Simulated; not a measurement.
# InCuS2, point defects

Consider a 16-atom supercell of InCuS2 in the chalcopyrite structure (space group I-42d, No. 122; a = 5.577 Å, c = 11.234 Å) at its relaxed geometry.

One neutral defect a cell, atoms relaxed at fixed cell.

Calculations: plane-wave PAW DFT at the PBE level (unnamed code 420 eV), spin-orbit coupling left out.

```tsv
variant	pressure	largest displacement of a host atom from its site in the perfect cell
perfect supercell	0.0 GPa	–
S on a In site (antisite), symmetric start	-0.2 GPa	0.14 Å
H interstitial (started 2.26 Å from the nearest host atom)	0.9 GPa	0.61 Å
S vacancy, symmetric start	-1.2 GPa	0.64 Å
B on a In site	-2.9 GPa	0.67 Å
O on a S site	-0.7 GPa	0.47 Å
```

In so small a cell the defect repeats every few ångströms: this is an ordered compound, not a dilute defect. The mesh was chosen for an insulator and is coarse for the gapless case. Defects with a symmetric start kept the site's symmetry and may sit on a saddle; the others started slightly shaken. No Hubbard U is applied and the magnetic state is the run's own (In4Cu4S7O not spin-polarised); small cells can't hold the antiferromagnetic order that many such compounds have, so gaps and moments can be off. All final runs are without spin polarisation.
